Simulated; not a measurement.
**Input and output of a self-consistent single point for a (100) slab of SnSb (cut from a parent of space group no. 225; 8 atoms in the cell) (unnamed code)**

Level of theory: PBE (plane waves, PAW; the unnamed code).

The input file:

Unnamed-code input:
```yaml
# SnSb
crystal:
  lattice:
    - [4.334565, 0.000000, 0.000000]
    - [-4.334565, 4.334565, 0.000000]
    - [0.000000, 0.000000, 23.195000]
  atoms:
    - { symbol: Sb, position_ang: [0.000000, 0.000000, 6.999996] }
    - { symbol: Sb, position_ang: [-2.167282, 2.167282, 10.065006] }
    - { symbol: Sb, position_ang: [0.000000, 0.000000, 13.129994] }
    - { symbol: Sb, position_ang: [-2.167282, 2.167282, 16.195004] }
    - { symbol: Sn, position_ang: [0.000000, 0.000000, 10.065006] }
    - { symbol: Sn, position_ang: [-2.167282, 2.167282, 6.999996] }
    - { symbol: Sn, position_ang: [0.000000, 0.000000, 16.195004] }
    - { symbol: Sn, position_ang: [-2.167282, 2.167282, 13.129994] }
kpoints:
  mp_grid: { grid: [7, 7, 1] }
hamiltonian:
  xc: pbe
  pseudopotentials: { kind: paw }
scf:
  occupations: { method: fermi_dirac, width: 0.1 }
output:
  forces: true
  eigenvalues: true
  stress: true
```

The program printed (abridged):

```
WARN basis.ecutwfc = 420 eV, the default
WARN dft: RAYON_NUM_THREADS=1 ignored (pool sized by the plan → 1); use --threads N
Pseudopotentials: kind: paw
Pseudopotential: Sb, paw, valence charge 15
Pseudopotential: Sn, paw, valence charge 14
Crystal: 8 atoms, lattice volume = 435.798 Å³
Basis set: ecut = 420 eV, 8501 PW (Γ), exchange–correlation on 60×90×320 points (8 copies of the dense FFT grid, shifted against one another)
Bands: 70, of which v1, the nominal top of the filled ones, is band 58 counted from 1 (57 counted from 0)
Symmetry: 16 space group operations
Space group: P4/nmm (ITA 129), of the structure as read, at distance tolerance 7.6e-5 Å
k-points: 10 of 49
Initial density: superposition of atomic densities (neutral atoms: chi_scale 0, normalization atom), corrected by the library's trained network
Initial wavefunctions: pseudopotential atomic-orbital guess
Eigensolver: davidson
Functional: x = pbe(κ = 0.804, μ = 0.2195149727645171), c = pbe(β = 0.06672455060314922)
SCF iter   1: F=—  HF=-50034.025049 eV  |F-HF|=—  |Δ(HF+E_count)|=         —  Δρ=8.69e-4  dr2=1.64e-2  ethr=1.77e-3  ⟨swp⟩=10.1  Hψ=3075  notcnv=0  defer=5
all-band conjugate gradients solve this SCF's bands
preconditioner: auto → LDOS
SCF iter   2: F=—  HF=-50034.023578 eV  |F-HF|=—  |Δ(HF+E_count)|=   1.47e-3  Δρ=8.10e-4  dr2=2.93e-3  ethr=1.41e-5  ⟨swp⟩=2.6  Hψ=1441  notcnv=0  defer=10
SCF iter   3: F=—  HF=-50034.022616 eV  |F-HF|=—  |Δ(HF+E_count)|=   9.62e-4  Δρ=2.61e-4  dr2=1.10e-3  ethr=2.53e-6  ⟨swp⟩=2.1  Hψ=1286  notcnv=0  defer=10
SCF iter   4: F=—  HF=-50034.022481 eV  |F-HF|=—  |Δ(HF+E_count)|=   1.36e-4  Δρ=1.46e-4  dr2=1.36e-4  ethr=9.44e-7  ⟨swp⟩=2.2  Hψ=1047  notcnv=0  defer=10
SCF iter   5: F=—  HF=-50034.022463 eV  |F-HF|=—  |Δ(HF+E_count)|=   1.80e-5  Δρ=5.12e-5  dr2=1.14e-5  ethr=1.17e-7  ⟨swp⟩=2.0  Hψ=1222  notcnv=0  defer=10
SCF iter   6: F=—  HF=-50034.022424 eV  |F-HF|=—  |Δ(HF+E_count)|=   3.82e-5  Δρ=9.49e-6  dr2=8.83e-7  ethr=9.84e-9  ⟨swp⟩=2.0  Hψ=1285  notcnv=0  defer=10
SCF iter   7: F=-50034.022424 eV  HF=-50034.022424 eV  |F-HF|=2.04e-8  |Δ(HF+E_count)|=   9.62e-8  Δρ=2.65e-6  dr2=5.57e-8  ethr=8.62e-11  ⟨swp⟩=14.9  Hψ=3762  notcnv=0
SCF 1 converged in 7 iterations: F = -50034.022424 eV  dr2 = 5.57e-8
SCF converged after 7 iterations
Free energy (F): -50034.022424 eV
Harris-Foulkes:  -50034.022424 eV  (|F-HF|=2.04e-8)
Internal energy: -50033.843549 eV  (E = F + TS)
E sigma→0 (E₀):  -50033.932987 eV
Entropy (-TS):   -0.178875 eV (-22.359 meV/atom)
Fermi energy:    3.305976 eV
--- Per-component energies (eV) ---
  E_band       = -1789.020070
  E_kinetic    = 1571.147487
  E_local      = -68584.348545  (includes V_loc(G=0)·N_el)
  E_nonlocal   = 1319.977103
  E_hartree    = 34034.707171
  E_xc         = -2082.077287
  E_vxc        = -766.400372  (∫ρ·V_xc dr)
  E_paw        = -34846.498419  (= ΣΔE_a)
  E_vpaw       = -3398.796477  (= ΣTr[D̂ρ^β])
  E_aug_tail   = -0.000008  (compensation charges beyond the density's cutoff)
  E_ewald      = 18553.248949
  E_smearing   = -0.178875  (= −TS)
  E_closure    = 0.000000  (closes the sum)
  Σ components = -50034.022424   (vs F -50034.022424, Δ=0.00e0)
--- Forces (eV/Å), atoms counted from 1 ---
  atom   1  Sb     0.00000000     0.00000000    -0.07082489
  atom   2  Sb     0.00000000     0.00000000    -0.35330279
  atom   3  Sb     0.00000000     0.00000000     0.35330279
  atom   4  Sb     0.00000000     0.00000000     0.07082489
  atom   5  Sn     0.00000000     0.00000000    -0.35446844
  atom   6  Sn     0.00000000     0.00000000     0.26716392
  atom   7  Sn     0.00000000     0.00000000    -0.26716392
  atom   8  Sn     0.00000000     0.00000000     0.35446844
  max |Σ_I F_I| component: 0.00e0 eV/Å
--- Stress (GPa, compression-positive) ---
        0.281647       0.000000       0.000000
        0.000000       0.281647       0.000000
        0.000000       0.000000       0.133671
  P = ⅓ Tr σ = 0.2323 GPa (2.323 kbar)
  The stress holds the Pulay correction. Without it, at fixed plane waves, as pw.x and ABINIT print it: P = 0.2146 GPa
--- Band table (eV; the first three rows and the last of 10) ---
  k-point 0: bands = ["-25.4533", "-25.4519", "-25.4434", "-25.4425", "-25.4341", "-25.4334", "-25.4255", "-25.4255", "-25.4225", "-25.4225", "-25.4139", "-25.4139", "-25.4053", "-25.4053", "-25.3690", "-25.3690", "-25.3678", "-25.3678", "-25.3678", [...]
  k-point 1: bands = ["-25.4530", "-25.4518", "-25.4427", "-25.4419", "-25.4337", "-25.4331", "-25.4255", "-25.4253", "-25.4228", "-25.4227", "-25.4136", "-25.4136", "-25.4046", "-25.4046", "-25.3686", "-25.3686", "-25.3680", "-25.3680", "-25.3678", [...]
  k-point 2: bands = ["-25.4522", "-25.4514", "-25.4412", "-25.4406", "-25.4327", "-25.4323", "-25.4254", "-25.4249", "-25.4236", "-25.4230", "-25.4130", "-25.4130", "-25.4031", "-25.4031", "-25.3683", "-25.3683", "-25.3678", "-25.3678", "-25.3677", [...]
  k-point 9: bands = ["-25.4540", "-25.4540", "-25.4365", "-25.4364", "-25.4315", "-25.4315", "-25.4268", "-25.4267", "-25.4231", "-25.4230", "-25.4152", "-25.4152", "-25.3988", "-25.3988", "-25.3686", "-25.3686", "-25.3686", "-25.3686", "-25.3667", [...]
```

The run converged in 7 iterations.

The starting cell comes from a database of published, mostly measured structures (it also holds non-ambient and calculated ones), without a prior relaxation at this level. The slab is cut from that crystal, and its faces are unrelaxed. Spin-orbit coupling is off.
